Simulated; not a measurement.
Starting geometry of a relaxation of a model of amorphous Si$_{30}$N$_{45}$P$_{3}$, as a machine-learned potential (CHGNet) left it. It is a model cell: composition and starting density were chosen by hand, and all elements were melted together.

```yaml
crystal:
  lattice:
    - [9.64816, 0.00000, 0.00000]
    - [0.00000, 9.64816, 0.00000]
    - [0.00000, 0.00000, 9.64816]
  atoms:
    - { symbol: Si, position: [0.11486, 0.87883, 0.61852] }
    - { symbol: Si, position: [0.27200, 0.63543, 0.23748] }
    - { symbol: Si, position: [0.18747, 0.03550, 0.80778] }
    - { symbol: Si, position: [0.90969, 0.10621, 0.40547] }
    - { symbol: Si, position: [0.36585, 0.47446, 0.98935] }
    - { symbol: Si, position: [0.18897, 0.16091, 0.53728] }
    - { symbol: Si, position: [0.01602, 0.80299, 0.33271] }
    - { symbol: Si, position: [0.51494, 0.02859, 0.15199] }
    - { symbol: Si, position: [0.27888, 0.93791, 0.33664] }
    - { symbol: Si, position: [0.73807, 0.66979, 0.65845] }
    - { symbol: Si, position: [0.82198, 0.20892, 0.90854] }
    - { symbol: Si, position: [0.95155, 0.42177, 0.74260] }
    - { symbol: Si, position: [0.55641, 0.79678, 0.36301] }
    - { symbol: Si, position: [0.87651, 0.92322, 0.85592] }
    - { symbol: Si, position: [0.47587, 0.29067, 0.55003] }
    - { symbol: Si, position: [0.44934, 0.56241, 0.70066] }
    - { symbol: Si, position: [0.71846, 0.20690, 0.63557] }
    - { symbol: Si, position: [0.90326, 0.05767, 0.14360] }
    - { symbol: Si, position: [0.09158, 0.41441, 0.06742] }
    - { symbol: Si, position: [0.70847, 0.46644, 0.06850] }
    - { symbol: Si, position: [0.71531, 0.91342, 0.60303] }
    - { symbol: Si, position: [0.19748, 0.37786, 0.76194] }
    - { symbol: Si, position: [0.77153, 0.78524, 0.13511] }
    - { symbol: Si, position: [0.00857, 0.57163, 0.53908] }
    - { symbol: Si, position: [0.67162, 0.27304, 0.30386] }
    - { symbol: Si, position: [0.58816, 0.96045, 0.85713] }
    - { symbol: Si, position: [0.52712, 0.24139, 0.91320] }
    - { symbol: Si, position: [0.34317, 0.22125, 0.17316] }
    - { symbol: Si, position: [0.40911, 0.87205, 0.60829] }
    - { symbol: Si, position: [0.14129, 0.36091, 0.37189] }
    - { symbol: N, position: [0.95540, 0.16308, 0.01360] }
    - { symbol: N, position: [0.33280, 0.03718, 0.19673] }
    - { symbol: N, position: [0.98676, 0.48340, 0.38163] }
    - { symbol: N, position: [0.75116, 0.05297, 0.84098] }
    - { symbol: N, position: [0.53663, 0.81226, 0.93407] }
    - { symbol: N, position: [0.86668, 0.55198, 0.64837] }
    - { symbol: N, position: [0.80861, 0.16398, 0.26858] }
    - { symbol: N, position: [0.84681, 0.28158, 0.74035] }
    - { symbol: N, position: [0.68753, 0.31368, 0.97489] }
    - { symbol: N, position: [0.52564, 0.19932, 0.22581] }
    - { symbol: N, position: [0.18660, 0.79164, 0.26831] }
    - { symbol: N, position: [0.43064, 0.90740, 0.43157] }
    - { symbol: N, position: [0.37838, 0.69014, 0.59351] }
    - { symbol: N, position: [0.10113, 0.45076, 0.63243] }
    - { symbol: N, position: [0.55323, 0.94566, 0.67999] }
    - { symbol: N, position: [0.04111, 0.74932, 0.51488] }
    - { symbol: N, position: [0.24317, 0.52417, 0.38300] }
    - { symbol: N, position: [0.87822, 0.69920, 0.26183] }
    - { symbol: N, position: [0.71761, 0.44982, 0.25256] }
    - { symbol: N, position: [0.20458, 0.19449, 0.72048] }
    - { symbol: N, position: [0.86738, 0.90130, 0.04089] }
    - { symbol: N, position: [0.79978, 0.81722, 0.73262] }
    - { symbol: N, position: [0.62458, 0.87910, 0.21474] }
    - { symbol: N, position: [0.31902, 0.25295, 0.46314] }
    - { symbol: N, position: [0.07135, 0.40749, 0.88608] }
    - { symbol: N, position: [0.23344, 0.55079, 0.08368] }
    - { symbol: N, position: [0.60909, 0.60385, 0.76800] }
    - { symbol: N, position: [0.44672, 0.65258, 0.31555] }
    - { symbol: N, position: [0.37779, 0.29742, 0.00603] }
    - { symbol: N, position: [0.04309, 0.22327, 0.45380] }
    - { symbol: N, position: [0.92827, 0.46387, 0.11160] }
    - { symbol: N, position: [0.52733, 0.53719, 0.02161] }
    - { symbol: N, position: [0.03235, 0.95087, 0.76899] }
    - { symbol: N, position: [0.67874, 0.76333, 0.50160] }
    - { symbol: N, position: [0.47223, 0.47027, 0.54970] }
    - { symbol: N, position: [0.18095, 0.30705, 0.19936] }
    - { symbol: N, position: [0.80181, 0.05895, 0.54819] }
    - { symbol: N, position: [0.17629, 0.98951, 0.48359] }
    - { symbol: N, position: [0.33859, 0.47970, 0.80931] }
    - { symbol: N, position: [0.96450, 0.97016, 0.29629] }
    - { symbol: N, position: [0.54597, 0.24427, 0.72133] }
    - { symbol: N, position: [0.74267, 0.64581, 0.02207] }
    - { symbol: N, position: [0.27124, 0.90228, 0.71632] }
    - { symbol: N, position: [0.64140, 0.26765, 0.48145] }
    - { symbol: N, position: [0.51587, 0.07148, 0.97277] }
    - { symbol: P, position: [0.38439, 0.57949, 0.45840] }
    - { symbol: P, position: [0.88128, 0.52211, 0.25836] }
    - { symbol: P, position: [0.59709, 0.66441, 0.93429] }
```

Level of theory: PBE, scalar-relativistic without spin-orbit coupling (plane waves to 420 eV, PAW). Sampling: the zone centre alone; Fermi-Dirac width 0.02 eV; no spin polarisation. The cell may change its shape at fixed volume.

Bonds are counted up to Si-Si 2.60 Å, Si-N 2.08 Å, Si-P 2.55 Å, N-N 1.70 Å, N-P 2.14 Å, P-P 2.50 Å. Two cations that share two anions don't count as bonded, nor two that share one unless they lie closer than Si-Si 2.38 Å, Si-P 2.33 Å, P-P 2.29 Å.

Question: What does the relaxation do?

Answer: The energy falls by 11 meV/atom in 9 steps, and the largest force component goes from 0.78 to 0.025 eV/Å. Self-consistency was reached. Stress components of up to 2.0 GPa stay. Mean coordination at one set of cut-offs (metal atoms count anions alone where O, N, F or Cl are present): Si 3.97 to 3.97, N 2.91 to 2.91, P 4.00 to 4.00. A later run seeded with moments lost them.

Question: How do the atoms move (Å, apart from the cell's own change and a common shift)?

Answer: 
```csv
atom,dx,dy,dz
Si20,-0.11,0.01,-0.01
N34,-0.06,0.06,-0.07
Si14,-0.03,0.11,0.00
N31,0.03,-0.09,-0.03
Si17,-0.02,-0.07,0.06
N51,-0.07,0.04,-0.01
N50,0.06,-0.01,0.04
N72,0.05,-0.02,-0.05
N32,-0.06,0.02,-0.04
N55,0.03,-0.06,0.00
N73,0.01,0.05,0.04
N60,0.03,-0.05,0.00
N68,0.03,-0.04,0.03
N36,0.04,0.03,0.03
N54,0.01,0.02,0.05
Si15,0.04,0.03,0.02
N44,0.00,-0.05,-0.02
Si6,0.04,-0.04,0.00
Si30,0.01,0.00,0.05
Si3,-0.01,0.03,-0.04
N52,-0.03,0.03,0.03
N61,0.05,-0.02,-0.01
N62,-0.01,0.05,0.00
Si22,0.03,-0.04,0.01
Si19,0.04,0.02,0.01
N35,0.03,0.01,0.03
N70,-0.01,-0.02,0.03
Si8,-0.02,0.03,0.03
N69,0.03,-0.01,-0.02
Si18,-0.02,-0.03,0.00
Si9,-0.03,-0.01,-0.03
Si25,0.03,-0.02,0.00
N37,0.02,0.00,-0.03
N42,-0.01,-0.02,-0.03
N38,0.02,0.00,0.04
P78,0.02,0.02,-0.02
Si28,-0.03,0.01,0.01
Si26,-0.03,0.00,0.00
Si1,-0.02,-0.03,0.01
N66,0.00,0.02,0.03
N56,0.02,0.00,-0.02
N41,-0.01,-0.03,-0.01
P76,0.02,0.02,-0.02
Si23,-0.01,-0.01,-0.03
N47,0.02,-0.02,-0.01
N58,0.01,0.03,-0.01
Si29,-0.02,-0.02,-0.02
Si10,0.02,0.02,0.00
Si24,0.02,0.00,0.01
P77,0.00,-0.02,-0.02
N39,-0.01,-0.01,0.02
Si4,0.00,-0.02,0.02
N74,0.02,0.00,0.02
Si13,0.01,0.02,-0.01
Si27,-0.02,-0.01,-0.01
N59,-0.02,0.01,-0.01
N48,-0.01,-0.02,-0.02
N71,-0.01,-0.02,0.01
Si21,-0.02,0.02,0.00
Si11,0.01,0.01,0.02
N40,-0.01,0.02,0.01
N45,-0.02,0.01,-0.01
Si7,-0.01,-0.02,-0.01
N65,0.01,0.01,-0.02
N75,-0.02,0.00,0.01
N63,-0.01,0.02,0.00
N46,-0.01,-0.01,0.00
N33,0.01,0.01,0.01
N64,-0.01,0.01,0.01
N53,-0.01,0.01,0.00
Si16,0.01,0.00,-0.01
N57,0.01,0.01,0.00
N43,-0.01,0.01,0.01
Si2,-0.01,0.01,-0.01
N49,-0.01,0.00,-0.01
N67,0.00,-0.01,0.01
Si5,0.00,0.00,-0.01
Si12,0.00,0.00,0.00
```
